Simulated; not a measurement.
**What each level gives and costs: Rb2Te (Fm-3m, 3 atoms in the cell)**

```xyz
3
Lattice="0.0000 4.3453 4.3453 4.3453 0.0000 4.3453 4.3453 4.3453 0.0000" Properties=species:S:1:pos:R:3 pbc="T T T"
Rb     2.1727     2.1727     2.1727
Rb     6.5180     6.5180     6.5180
Te     0.0000     0.0000     0.0000
```

Program: an electronic-structure code, default PAW files made with PBE; each row names its functional.

Base settings: basis.ecutwfc = 30.9 Ry; kpoints.mp_grid.grid = 5 5 5; hamiltonian.xc = hse06; hamiltonian.pseudopotentials = {kind: paw} (the program's default PAW files); scf.occupations.method = fixed.

Differences are taken from HSE06, a reference of convenience: it is no measurement, and no ranking of the functionals follows.

Core times come from one kind of shared machine and are given to one figure; runs under 30 s give none.

The starting cell comes from a database of computed structures (which also holds hypothetical and non-ambient phases and stackings), without a prior relaxation at this level. Its lattice was rescaled by a random factor within 2.5 % of one. Spin-orbit coupling is off. The program's pressure includes its estimate of the finite-basis (Pulay) stress.

| level | gap on the mesh less reference (eV) | pressure less reference (GPa) | core time / reference (rough) |
|---|---|---|---|
| PBEsol | -0.805 | -0.43 | – |
| PBE0 | 0.664 | -0.01 | 0.9 |
| HSE06 | 0.000 | 0.00 | 1 |

Keys are those of the program.
